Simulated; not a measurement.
Cost and result by functional for the surface energy of the (21-31) surface of hcp Lu in its 1x1 cell, outermost plane spacing 0.19 Å in the ideal cut, in the program (plane waves, PAW). Single points on the PBE structure, on one kind of machine; costs are rough ratios of the slab run's core time (references not counted) to the cheapest single point. r2SCAN's cost holds its higher cutoff (500 against 420 eV). Differences are taken against r2SCAN for comparison alone: no measured value is at hand, so the table doesn't rank accuracy.

Set-up: 20 atoms, 10.3 Å thick at the start (thin: gaps and levels are the slab's own); mesh 6x5x1; 0.1 eV smearing; dipole correction on; all atoms relaxed; symmetry of the start imposed; no spin, no spin-orbit, no U. These notes are the PBE run's.

```json
[
 {"functional": "LDA", "relative cost": "1", "surface energy (J/m²)": "1.37", "less r2SCAN (J/m²)": "0.07"},
 {"functional": "PBEsol", "relative cost": "1", "surface energy (J/m²)": "1.32", "less r2SCAN (J/m²)": "0.01"},
 {"functional": "RPBE", "relative cost": "2", "surface energy (J/m²)": "1.09", "less r2SCAN (J/m²)": "-0.22"},
 {"functional": "r2SCAN", "relative cost": "2", "surface energy (J/m²)": "1.31", "less r2SCAN (J/m²)": "0.00"},
 {"functional": "PBE (the relaxed run's value)", "relative cost": "–", "surface energy (J/m²)": "1.19", "less r2SCAN (J/m²)": "-0.11"}
]
```

The values span 0.29 J/m², while the single points' costs differ by a factor of roughly 2. The cores were shared, so a factor of this size doesn't show one functional to be cheaper: RPBE and PBEsol are both GGAs and cost about the same per step. Differences are of unrounded values.

The program is a first-principles code.
